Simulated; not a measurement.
```
BeSe
1.0
    0.00000     2.56383     2.59425
    2.56383     0.00000     2.59425
    2.56383     2.56383     0.00000
Be Se
1 1
Cartesian
  0.00000   0.00000   0.00000
  1.28192   1.28192   1.29712
```

Calculation: r2SCAN with spin-orbit coupling, rigid bands (plane waves, PAW). Condition of this run: biaxial stress xx = yy = 1 GPa (compression positive) (the target of the relaxation). Geometry: cell and atoms relaxed with r2SCAN, then loaded as said.

### Question
What conductivity effective mass do dilute holes have at 300 K?

### Answer
0.59 (x), 0.59 (y), 0.64 (z) mₑ.

### Question
What conductivity effective mass do dilute electrons have at 300 K?

### Answer
0.41 (x), 0.41 (y), 0.28 (z) mₑ.

### Question
And the band gap?

### Answer
2.92 eV at this level; semilocal functionals usually fall short of the measured gap.

Rigid bands, one relaxation time for all states, no polarons.
